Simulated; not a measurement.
```yaml
crystal:
  lattice:
    - [3.18893, 0.00000, 0.00000]
    - [-1.59447, 2.76169, 0.00000]
    - [0.00000, 0.00000, 5.19236]
  atoms:
    - { symbol: Ga, position: [0.66667, 0.33333, 0.49908] }
    - { symbol: Ga, position: [0.33333, 0.66667, 0.99908] }
    - { symbol: N, position: [0.66667, 0.33333, 0.87592] }
    - { symbol: N, position: [0.33333, 0.66667, 0.37592] }
```

Space group of this cell: P6_3mc, wurtzite. The cell is taken as given; by r2SCAN its mean pressure is -1.0 GPa.

The numbers are results of r2SCAN (plane waves, PAW), not measurements.

The current runs along the normal of the first two printed vectors; no spin-orbit coupling. Scaled by the factor s: all lengths (ions clamped). Meshes 12×12×6 and 12×12 across the current in all rows.

```
s     mean pressure (GPa)  band gap (eV)
----  -------------------  -------------
0.98                 12.3              ?
1.00                 -1.0           2.31
1.02                -11.1           1.90
```

Q: Take the slope of the band gap against ln s from the two given rows, extrapolate to s = 0.98, and say what the run there gives.

A: Slope = (1.90 − 2.31) / ln 1.02 = -20.7 eV. The line gives 2.31 + (-20.7) × ln 0.98 = 2.73 eV. The run gives 2.74 eV, which is on the line within the rounding of the printed gaps.
